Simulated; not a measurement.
ZnS, response to strain

The reference is ZnS in the wurtzite structure (space group P6_3mc, No. 186; a = 3.845 Å, c = 6.306 Å). Axes: x lies along a and z along c of the hexagonal cell.

Strains are applied to the cell and any free atomic positions relax; under biaxial strain the out-of-plane vector relaxes too.

Computed with an electronic-structure code, PBE, PAW, cutoff 420 eV, no spin-orbit coupling, earlier PAW set.

```tsv
change	band gap	electron mass	volume per atom
base	2.07 eV	0.16 mₑ along c, 0.18 mₑ across (at Γ)	20.19 Å³
biaxial strain −4.65 %, plane normal [001], relaxed out of plane	1.99 eV	0.13 mₑ out of plane, 0.22 mₑ in plane (at Γ)	18.86 Å³
biaxial strain −2.77 %, plane normal [001], relaxed out of plane	2.07 eV	0.14 mₑ out of plane, 0.20 mₑ in plane (at Γ)	19.39 Å³
biaxial strain −0.57 %, plane normal [001], relaxed out of plane	2.08 eV	0.15 mₑ out of plane, 0.18 mₑ in plane (at Γ)	20.02 Å³
isotropic strain −2.37 %	2.40 eV	0.17 mₑ along c, 0.19 mₑ across (at Γ)	18.78 Å³
uniaxial strain ε_xx = −0.94 %	2.08 eV	0.16 mₑ along z, 0.18 mₑ across (at Γ)	20.00 Å³
uniaxial strain ε_xx = +4.01 %	1.87 eV	0.17 mₑ along y, 0.16 mₑ across (at Γ)	20.99 Å³
uniaxial strain ε_yy = +0.70 %	2.04 eV	0.16 mₑ along z, 0.18 mₑ across (at Γ)	20.33 Å³
uniaxial strain ε_yy = +0.88 %	…	0.16 mₑ along z, 0.18 mₑ across (at Γ)	20.36 Å³
uniaxial strain ε_yy = +3.33 %	1.89 eV	0.17 mₑ along x, 0.16 mₑ along y, 0.16 mₑ along z (at Γ)	20.86 Å³
```

Q: Complete the table.

A: 
- uniaxial strain ε_yy = +0.88 %, band gap: 2.03 eV

Masses are band curvatures over ±0.01 Å⁻¹ around the edge. No phonon test of stability was made.
